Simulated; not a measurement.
Unnamed-code run on In3Ge (P6_3/mmc, 8 atoms in the cell): self-consistent single point.

Computed with PBEsol with spin-orbit coupling, PAW files made with PBE (plane waves; the unnamed code).

```
In3Ge
1.0
    6.56542     0.00000     0.00000
   -3.28271     5.68582     0.00000
    0.00000     0.00000     5.21578
In Ge
6 2
Cartesian
  1.68767   0.97438   3.91184
  1.59503   4.71144   1.30395
  0.00000   1.94876   1.30395
  3.28271   3.73706   3.91184
  4.87774   0.97438   3.91184
 -1.59503   4.71144   1.30395
  3.28271   1.89527   1.30395
  0.00000   3.79055   3.91184
```

Reference input (self-consistent single point, DFT, PBEsol, plane waves, PAW files made with PBE): basis.ecutwfc = 420 eV; kpoints.mp_grid.grid = 3 3 4; hamiltonian.xc = pbesol; hamiltonian.pseudopotentials = {kind: paw} (the program's default PAW files); scf.occupations.method = gaussian; scf.occupations.width = 0.2 eV. This run's input differs from it in these lines:

Unnamed-code input:
```diff
@@ -24,3 +24,6 @@
     paw: { folder: ./paw }
-    kind: paw
+    kind: paw_fr
+magnetization:
+  noncollinear: true
+  spin_orbit: true
 scf:
```

Log, with long lists cut:

```
SCF iter   1: F=—  HF=-41670.576016 eV  |F-HF|=—  |Δ(HF+E_count)|=         —  Δρ=1.68e-2  dr2=8.04e-1  dr2_m=0.00e0 (ungated)  ethr=3.10e-3  |M|=0.00e0 ∫|m|=0.00e0 μB  |m|>n=0.0e0 m-floor=0.0e0 τ_xc=0.0e0  β_m=0.30  ⟨swp⟩=5.7  Hψ=2509  notcnv=0  defer=4
all-band conjugate gradients solve this SCF's bands
preconditioner: auto → Kerker (q_TF=auto, 2.465 Å⁻¹)
spin=Noncollinear: Kerker preconditioning applied to the charge; magnetization (m_x, m_y, m_z) channels mix plain (no charge-response kernel on spin).
   [... lines left out ...]
SCF iter   8: F=—  HF=-41670.258046 eV  |F-HF|=—  |Δ(HF+E_count)|=   6.11e-7  Δρ=7.85e-6  dr2=3.34e-7  dr2_m=0.00e0 (ungated)  ethr=3.29e-9  |M|=0.00e0 ∫|m|=0.00e0 μB  |m|>n=0.0e0 m-floor=0.0e0 τ_xc=0.0e0  β_m=0.98  ⟨swp⟩=2.0  Hψ=1006  notcnv=0  defer=100
SCF iter   9: F=-41670.258046 eV  HF=-41670.258046 eV  |F-HF|=2.09e-8  |Δ(HF+E_count)|=   3.97e-8  Δρ=1.97e-6  dr2=2.18e-8  dr2_m=0.00e0 (ungated)  ethr=9.43e-11  |M|=0.00e0 ∫|m|=0.00e0 μB  |m|>n=0.0e0 m-floor=0.0e0 τ_xc=0.0e0  ⟨swp⟩=9.9  Hψ=2293  notcnv=0
SCF 1 converged in 9 iterations: F = -41670.258046 eV  dr2 = 2.18e-8
Magnetization: |M| = 0.0000 μB,  M = (+0.0000, +0.0000, +0.0000) μB
Absolute magnetization: 0.0000 μB (∫|m|)
  site 0: m = (+0.0000, +0.0000, +0.0000) μB, |m| = 0.0000 μB  (R = 1.32 Å)
  site 1: m = (+0.0000, +0.0000, +0.0000) μB, |m| = 0.0000 μB  (R = 1.32 Å)
  site 2: m = (+0.0000, +0.0000, +0.0000) μB, |m| = 0.0000 μB  (R = 1.32 Å)
  site 3: m = (+0.0000, +0.0000, +0.0000) μB, |m| = 0.0000 μB  (R = 1.32 Å)
  site 4: m = (+0.0000, +0.0000, +0.0000) μB, |m| = 0.0000 μB  (R = 1.32 Å)
  site 5: m = (+0.0000, +0.0000, +0.0000) μB, |m| = 0.0000 μB  (R = 1.32 Å)
  site 6: m = (+0.0000, +0.0000, +0.0000) μB, |m| = 0.0000 μB  (R = 1.32 Å)
  site 7: m = (+0.0000, +0.0000, +0.0000) μB, |m| = 0.0000 μB  (R = 1.32 Å)
Free energy (F): -41670.258046 eV
   [... lines left out ...]
Fermi energy:    10.374038 eV
   [... lines left out ...]
  atom   8  Ge     0.00000000     0.00000000     0.00000000
--- Stress (GPa, compression-positive) ---
       -3.935566      -0.000000       0.000000
       -0.000000      -3.935566      -0.000000
        0.000000      -0.000000       4.606172
  P = ⅓ Tr σ = -1.0883 GPa (-10.883 kbar)
  The stress holds the Pulay correction. Without it, at fixed plane waves, as pw.x and ABINIT print it: P = -1.1276 GPa
```

The run converged in 9 iterations. Against the reference run the pressure hardly changes (-1.01 to -1.09 GPa) and the largest force hardly changes (0.019 to 0.018 eV/Å).

The starting cell comes from a database of computed structures (which also holds hypothetical and non-ambient phases and stackings), without a prior relaxation at this level. Its lattice was rescaled by a random factor within 2.5 % of one. The unnamed code's pressure includes its estimate of the finite-basis (Pulay) stress. The 3×3×4 k-mesh is coarse for a metal and was not tested against a denser one, so the pressure and the large difference between the in-plane and axial stress may owe much to the mesh. The comparison with the reference run is at equal mesh.
